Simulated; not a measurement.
For Ta5Si3 (I4/mcm, No. 140), LDA (PAW) gives:

```
Quantity               Result
-------------------  --------
lattice constant a    6.463 Å
lattice parameter c  11.729 Å
```

**Question.** What does PBE (PAW) give for the same quantities?

**Answer.** 
- lattice constant a: 6.556 Å (increases by 1.4 %)
- lattice parameter c: 11.932 Å (goes up by 1.7 %)

Changes are worked out from the printed values.

Unless a cell is named, each level is at its own relaxed cell (LDA 15.31, PBE 16.03 Å³/atom).

Levels without +SOC leave out spin–orbit coupling, which shifts energies and cells of such heavy elements.

The program's density-functional and Hartree–Fock values are scalar-relativistic unless marked +SOC, with PAW data made under PBE.
